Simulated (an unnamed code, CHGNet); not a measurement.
For 1T (CdI2-type) MgBr₂, the machine-learned potential CHGNet-r²SCAN (trained on r²SCAN data) gives:

- equilibrium lattice constant a: 3.868 Å
- c axis length: 6.159 Å

### Question
What does r²SCAN in the unnamed code (plane waves, PAW) give for the same quantities?

### Answer

- lattice constant a: 3.852 Å (decreases by 0.4 %)
- lattice parameter c: 6.531 Å (increases by 6.0 %)

Changes are worked out from the printed values.

Unless a cell is named, each level is at its own relaxed cell (CHGNet-r²SCAN 26.60, r²SCAN 27.98 Å³/atom).

Caveats: the cell comes from a level without a dispersion term, which matters for the spacing of layers, chains or molecules (r²SCAN); both levels keep the same 1T structure, and their cells differ mainly in the spacing of the layers. The unnamed code's density-functional and Hartree–Fock values are scalar-relativistic unless marked +SOC, with PAW data made under PBE.

The unnamed code is a quantum-chemistry and plane-wave program.
